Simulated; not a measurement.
Li2S: response to strain

Take Li2S in the anti-fluorite structure (space group Fm-3m, No. 225; a = 5.706 Å) as the base. Axes: x, y, z lie along the cube axes.

Strains are applied to the cell and any free atomic positions relax; under biaxial strain the out-of-plane vector relaxes too.

Computed with PBE, PAW, 420 eV (no spin-orbit coupling).

```tsv
biaxial strain, plane normal [001], relaxed out of plane (%)	out-of-plane strain (%)
-3	1.43
-2.5	1.18
-2	0.94
-1.5	0.70
-1	?
-0.5	0.23
0	0.00
```

### Question
Fit ε⊥ = −νε + γε² (strains in %) to the rows shown and predict the withheld row.

### Answer
Least squares on the printed values gives ν = 0.46 (the biaxial Poisson response) and γ = 0.007 (largest residual 0.00 %); this predicts 0.46 %, and the run gives 0.47 %, in agreement.

Stability against distortions was not tested.
